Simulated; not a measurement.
## Effective masses and thermopower of SiO₂ (P4_2/mnm)

Consider the following.

```yaml
crystal:
  lattice:
    - [4.19451, 0.00000, 0.00000]
    - [0.00000, 4.19451, 0.00000]
    - [0.00000, 0.00000, 2.67843]
  atoms:
    - { symbol: Si, position: [0.00000, 0.00000, 0.00000] }
    - { symbol: Si, position: [0.50000, 0.50000, 0.50000] }
    - { symbol: O, position: [0.30606, 0.30606, 0.00000] }
    - { symbol: O, position: [0.19394, 0.80606, 0.50000] }
    - { symbol: O, position: [0.69394, 0.69394, 0.00000] }
    - { symbol: O, position: [0.80606, 0.19394, 0.50000] }
```

All values below come from PBEsol, rigid bands (plane waves, PAW, scalar-relativistic). Geometry: cell and atoms relaxed with PBEsol.

```yaml
band_gap: 5.35 eV
electron conductivity mass (300 K, dilute): 0.49 (x), 0.49 (y), 0.38 (z) mₑ
hole conductivity mass (300 K, dilute): 1.11 (x), 1.11 (y), 1.85 (z) mₑ
effective density of states N_c (300 K): 7.4e18 cm⁻³
effective density of states N_v (300 K): 3.5e19 cm⁻³
density_of_states_mass_electrons: 0.44 mₑ
density_of_states_mass_holes: 1.24 mₑ
Seebeck coefficient, n-type 1e19 cm⁻³, 300 K: -199 μV/K
best n-type power factor at 300 K for τ = 10 fs (best axis; densities from 1e16 to 1e21 cm⁻³ tried, whether or not they can be reached): 3.2 μW/(cm·K²) at 3e19 cm⁻³
Seebeck coefficient, p-type 1e19 cm⁻³, 300 K: 329 μV/K
best p-type power factor at 300 K for τ = 10 fs (best axis; densities from 1e16 to 1e21 cm⁻³ tried, whether or not they can be reached): 5.4 μW/(cm·K²) at 1e20 cm⁻³
```

Rigid bands; masses and Seebeck coefficients take one relaxation time τ for all states and one kind of carrier; polarons and phonon drag are left out. Spin-orbit coupling is left out; where it splits the top of the valence band, N_v and the p-type Seebeck coefficient come out somewhat high without it.

SiO2 (P4_2/mnm) is not the form stable at room temperature and pressure; it is a metastable, high-pressure, high- or low-temperature or hypothetical form.
